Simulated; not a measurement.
Run on BaAlSiH (P3m1, 4 atoms in the cell): zone-centre phonon calculation.

Method of the run: LDA (PW92), default PAW files made with PBE (plane waves).

```yaml
crystal:
  lattice:
    - [4.31256, 0.00000, 0.00000]
    - [-2.15628, 3.73479, 0.00000]
    - [0.00000, 0.00000, 5.23624]
  atoms:
    - { symbol: Ba, position: [0.00000, 0.00000, 0.00044] }
    - { symbol: Al, position: [0.66667, 0.33333, 0.46525] }
    - { symbol: Si, position: [0.33333, 0.66667, 0.54231] }
    - { symbol: H, position: [0.66667, 0.33333, 0.13491] }
```

Reference input (self-consistent single point, DFT, LDA (PW92), plane waves, default PAW files made with PBE): basis.ecutwfc = 420 eV; kpoints.mp_grid.grid = 7 7 5; hamiltonian.xc = lda; hamiltonian.pseudopotentials = {kind: paw} (the program's default PAW files); scf.occupations.method = fermi_dirac; scf.occupations.width = 0.02 eV. This run's input differs from it in these lines:

Input:
```diff
@@ -19,7 +19,8 @@
 scf:
-  occupations: { method: fermi_dirac, width: 0.02 }
-output:
-  forces: true
-  eigenvalues: true
-  stress: true
+  occupations: { method: fixed }
+  convergence: { dr2_threshold: 1.0e-11 eV }
+phonons:
+  method: dfpt
+  dielectric: true
+  rigid_motions: translations
```

Output, abridged:

```
SCF iter   1: F=—  HF=-6918.723250 eV  |F-HF|=—  |Δ(HF+E_count)|=         —  Δρ=6.07e-3  dr2=2.78e-2  ethr=1.77e-3  ⟨swp⟩=4.6  Hψ=5230  notcnv=0  defer=127
all-band conjugate gradients solve this SCF's bands
preconditioner: auto → Resta (q_TF=auto, 2.109 Å⁻¹)
SCF iter   2: F=—  HF=-6918.715605 eV  |F-HF|=—  |Δ(HF+E_count)|=   7.65e-3  Δρ=2.93e-3  dr2=6.50e-3  ethr=1.55e-4  ⟨swp⟩=2.0  Hψ=1670  notcnv=0  defer=141
   [... lines left out ...]
SCF iter   6: F=—  HF=-6918.713849 eV  |F-HF|=—  |Δ(HF+E_count)|=   1.40e-6  Δρ=4.55e-6  dr2=2.34e-8  ethr=1.93e-9  ⟨swp⟩=2.5  Hψ=1515  notcnv=0  defer=1
SCF iter   7: F=—  HF=-6918.713849 eV  |F-HF|=—  |Δ(HF+E_count)|=  9.28e-10  Δρ=7.80e-7  dr2=1.07e-9  ethr=1.30e-10  ⟨swp⟩=2.7  Hψ=1443  notcnv=0  defer=1
SCF iter   8: F=—  HF=-6918.713849 eV  |F-HF|=—  |Δ(HF+E_count)|=  1.53e-10  Δρ=1.79e-7  dr2=4.19e-11  ethr=5.92e-12  ⟨swp⟩=2.6  Hψ=1486  notcnv=0  defer=1
SCF iter   9: F=-6918.713849 eV  HF=-6918.713849 eV  |F-HF|=0.00e0  |Δ(HF+E_count)|=  1.00e-11  Δρ=2.51e-8  dr2=7.17e-13  ethr=1.00e-12  ⟨swp⟩=8.0  Hψ=6194  notcnv=0
SCF 1 converged in 9 iterations: F = -6918.713849 eV  dr2 = 7.17e-13
DFPT response loops at Γ: preconditioner auto → Resta (q_TF=auto, 2.109 Å⁻¹)  ε∞=8.9 (no band partly filled) …
── the response to a field inside a basis, on 10×10×8 k-points: an SCF that follows is theirs, and a resumed run solves both again ──
Crystal: 4 atoms, lattice volume = 84.337 Å³
Bands: 10, of which v1, the nominal top of the filled ones, is band 9 counted from 1 (8 counted from 0)
k-points: 220 of 800 (irreducible under 2 space group operations, time reversal used)
Initial density: handed on by an earlier stage of this run
   [... lines left out ...]
WARN: field response: ε∞ stands inside a basis, on 10×10×8 points …
Free energy (F): -6918.713849 eV
Fermi energy:    6.646141 eV
   [... lines left out ...]
        134.69      1             4.9766
   [... 6 lines left out ...]
  optical modes at Γ + LO–TO along q̂ = [0.0000, 0.0000, 1.0000]:
      ω (cm⁻¹)  modes    IR ((D/Å)²/amu)
        130.82      2             1.2576
        163.17      1             3.8268
        227.46      1             1.1579
        376.86      2            26.2428
        813.91      2            81.1210
       1327.76      1            59.1161
```

The run took 15 SCF iterations in all, over two SCFs (the second on the denser mesh of the field response).

Summary of the result:
- Free energy E − TS (on the zero of these files) = -6918.7138 eV
- Top of the valence band (on the code's own zero) = 6.65 eV
- Gap on the k-point mesh = 0.76 eV
- Zone-centre frequencies (cm⁻¹; negative means imaginary) = 0, 0, 0, 131, 131, 135, 224, 377, 377, 814, 814, 1284
- ε∞, from the field response on 10×10×8 k-points, with an estimated mesh error of 0.08 (xx, yy, zz) = 15.8, 15.8, 13.1
- Born charges from the same response (mean of the diagonal, e) = Ba 2.06, Al 2.02, Si -2.65, H -1.43

The starting cell comes from a database of computed structures (which also holds hypothetical and non-ambient phases and stackings), without a prior relaxation at this level. Its lattice was rescaled by up to half a per cent. The frequencies listed for the zone centre hold no LO-TO term.

Cost on one core of a shared machine: roughly 3 min.
